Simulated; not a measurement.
Start from HfB₂ (space group P6/mmm, No. 191; a = 3.146 Å, c = 3.486 Å; relaxed with 0.1 eV smearing). Axes: x lies along a and z along c of the hexagonal cell.

Level of theory: PBE/PAW, spin-orbit coupling left out.

Modification: the cell is stretched by 1.00 % along x with no lateral relaxation; the atoms relax in the strained cell.

Q: Predict the stress tensor and what it implies for the stiffness.

A: Stress of the strained cell less that of the base (GPa, compression positive):
```
   -5.8     0.0     0.0
    0.0    -0.6     0.0
    0.0     0.0    -1.2
```

Then −Δσ_ii/ε with ε = 0.0100 gives relaxed-ion elastic constants: C11 ≈ 577 GPa, C12 ≈ 63 GPa and C13 ≈ 117 GPa.

No phonon test of stability was made. The final runs are not spin-polarised.
